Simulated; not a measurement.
Starting structure for S on the 1x1 (111) surface of fcc Ag, one in a 1x1 cell, started at the site 'hollow Ag-Ag-Ag over Ag at depth 4.7 Å'.

```yaml
crystal:
  lattice:
    - [2.93338, 0.00000, 0.00000]
    - [-1.46669, 2.54038, 0.00000]
    - [0.00000, 0.00000, 26.50000]
  atoms:
    - { symbol: Ag, position: [0.33333, 0.66667, 0.36572] }
    - { symbol: Ag, position: [0.66667, 0.33333, 0.45551] }
    - { symbol: Ag, position: [0.00000, 0.00000, 0.54449] }
    - { symbol: Ag, position: [0.33333, 0.66667, 0.63428] }
    - { symbol: S, position: [0.66667, 0.33333, 0.70673] }
```

All values below come from PBE (plane waves to 420 eV, PAW).

Slab: 5 atoms, 7.1 Å thick at the start under the adsorbate (thin: gaps and levels are the slab's own); k 12x12x1, smearing 0.1 eV, dipole-corrected; 2 atoms held, the rest relaxed; held to the start's symmetry, so lower structures may exist; spin-polarised, no spin-orbit, no U, no dispersion correction. Held atoms (counted from 1): 1, 2.

Problem. Which atoms move most when this structure relaxes, how far, and what energy is gained?

Solution. the energy falls by 0.070 eV. The run ends with a moment of 0.0 μB a cell. At the end it is bonded to 3 Ag. In PBE it is, or lies within 0.03 eV of, the lowest of the starts that converged. Moves over a fifth of the largest (Å, atoms counted from 1):…

```csv
atom,Δx,Δy,Δz
S5,0.00,0.00,0.22
```

Path of the relaxation:

```
step  E − E_final (eV)  largest force component (eV/Å)
----  ----------------  ------------------------------
1                0.070                           0.786
2                0.017                           0.390
3                0.000                           0.044
4                0.000                           0.002
```
